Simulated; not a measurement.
**By hand: energy of one form of MgS over another**

Subject: the energy of one form of MgS over another. The value is E(A) − E(B), in meV per atom.

A: MgS (rock salt, Fm-3m), 2 atoms in the cell. Conventional cell: a = 5.2297 Å, b = 5.2297 Å, c = 5.2297 Å, α = 90.00°, β = 90.00°, γ = 90.00°.

B: MgS (zinc blende, F-43m), 2 atoms in the cell. Conventional cell: a = b = c = 5.6972 Å, α = β = γ = 90.00°.

Method: PAW, neutral cells at 0 K with nuclei at rest, on structures from PBE. The program runs with its PAW set soft_1. Other levels take these structures, unless marked own geometry. The lattices are those relaxed with PBE, so at other levels the solids can be strained, which adds to the spread. A dispersion term (D3(BJ), or D4 for r2SCAN) was computed beside these levels and is taken off wherever the name lacks it.

Total energies of the cells in eV, at zero smearing width. They compare only within one column; the weights balance every element.

```
cell                  atoms  weight       r2SCAN  r2SCAN (own geometry)
--------------------  -----  ------  -----------  ---------------------
A: MgS (rock salt)        2      +1  -2835.56808            -2835.56982
B: MgS (zinc blende)      2      −1  -2835.50459            -2835.50717
```

r2SCAN: (-2835.56808) − (-2835.50459) = -0.063 eV; dividing by 2 atoms gives -32 meV/atom.

r2SCAN (own geometry): (-2835.56982) − (-2835.50717) = -0.063 eV; dividing by 2 atoms gives -31 meV/atom.

What follows from the r2SCAN value: Against the thermal energy at 300 K, k_BT = 25.9 meV, the difference of 31.7 meV per atom is 1.2 k_BT. To turn the order at 1000 K, where k_BT = 86.2 meV, the higher one would need 0.37 k_B per atom more entropy.
